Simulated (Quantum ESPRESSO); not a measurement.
A self-consistent single point of a (110) slab of GeTe (cut from a parent of space group no. 160; 6 atoms in the cell) with Quantum ESPRESSO.

Method: PBE, PSlibrary ultrasoft (PBE) pseudopotentials (plane waves; Quantum ESPRESSO).

```xyz
6
Lattice="6.0954 0.0000 0.0000 -5.7923 4.4056 0.0000 0.0000 0.0000 18.2016" Properties=species:S:1:pos:R:3 pbc="T T T"
Ge     1.6991     3.2357     7.0000
Ge     4.5953     1.0329     9.1008
Ge     1.6991     3.2357    11.2016
Te    -1.1036     3.5577     7.0000
Te     1.7925     1.3550     9.1008
Te    -1.1036     3.5577    11.2016
```

Reference input (self-consistent single point, DFT, PBE, plane waves, PSlibrary ultrasoft (PBE) pseudopotentials): ecutwfc = 40 Ry; ecutrho = 240 Ry; occupations = smearing; smearing = fd; degauss = 0.0036749 Ry; mixing_mode = local-TF; potentials = {Ge: Ge.pbe-n-rrkjus_psl.1.0.0.UPF, Te: Te.pbe-n-rrkjus_psl.1.0.0.UPF}; K_POINTS = automatic 3 3 1 0 0 0; conv_thr = 1e-10 Ry; mixing_beta = 0.3. This run's input differs from it in these lines:

```diff
@@ -14,4 +14,4 @@
    ntyp = 2,
-   ecutwfc = 40,
-   ecutrho = 240,
+   ecutwfc = 20,
+   ecutrho = 120,
    occupations = 'smearing',
```

The program printed (abridged):

```
     Self-consistent Calculation

     iteration #  1     ecut=    20.00 Ry     beta= 0.30

---- Real-time Memory Report at c_bands before calling an iterative solver
           285 MiB given to the printing process from OS
            62 MiB allocation reported by mallinfo(arena+hblkhd)
------------------

     Threshold (ethr) on eigenvalues was too large:
     Diagonalizing with lowered threshold

---- Real-time Memory Report at c_bands before calling an iterative solver
           301 MiB given to the printing process from OS
            82 MiB allocation reported by mallinfo(arena+hblkhd)
------------------

   [... lines left out ...]
           329 MiB given to the printing process from OS
           109 MiB allocation reported by mallinfo(arena+hblkhd)
------------------

     negative rho (up, down):  8.063E-04 0.000E+00

     total energy              =    -120.83287418 Ry
     estimated scf accuracy    <          3.7E-10 Ry

     iteration # 21     ecut=    20.00 Ry     beta= 0.30

---- Real-time Memory Report at c_bands before calling an iterative solver
           329 MiB given to the printing process from OS
           109 MiB allocation reported by mallinfo(arena+hblkhd)
------------------

     negative rho (up, down):  8.076E-04 0.000E+00
     End of self-consistent calculation

     the Fermi energy is    -0.9530 ev

!    total energy              =    -120.83287418 Ry
     estimated scf accuracy    <          5.8E-11 Ry
     smearing contrib. (-TS)   =      -0.00009220 Ry
     internal energy E=F+TS    =    -120.83278197 Ry

     convergence has been achieved in  21 iterations

     negative rho (up, down):  8.076E-04 0.000E+00

     Forces acting on atoms (cartesian axes, Ry/au):

     atom    1 type  1   force =    -0.02757360    0.01656211    0.01255672
     atom    2 type  1   force =     0.02080622    0.01708512    0.00000000
     atom    3 type  1   force =    -0.02757360    0.01656211   -0.01255672
     atom    4 type  2   force =     0.02400764   -0.01378319    0.00126625
     atom    5 type  2   force =    -0.01367430   -0.02264294    0.00000000
   [... lines left out ...]
     Total force =     0.073109     Total SCF correction =     0.000009
   [... lines left out ...]

     negative rho (up, down):  8.076E-04 0.000E+00
          total   stress  (Ry/bohr**3)                   (kbar)     P=      -10.54
  -0.00013698   0.00000488   0.00000000          -20.15        0.72        0.00
   0.00000488  -0.00004273   0.00000000            0.72       -6.29        0.00
   0.00000000   0.00000000  -0.00003524            0.00        0.00       -5.18

   JOB DONE.
```

The run converged in 21 iterations. Against the reference run the free energy rises by 8.4 meV/atom, the largest force hardly changes (0.892 to 0.888 eV/Å) and the gap on the mesh hardly changes (0.567 to 0.566 eV).

The starting cell comes from a database of computed structures (which also holds hypothetical and non-ambient phases and stackings), without a prior relaxation at this level. The slab is cut from that crystal, and its faces are unrelaxed. Its lattice was rescaled by up to half a per cent. Spin-orbit coupling is off. Spin polarisation is off, though cut faces can carry moments; a gap of a slab can lie between surface states.

Cost on one core of a shared machine: roughly 70 s.
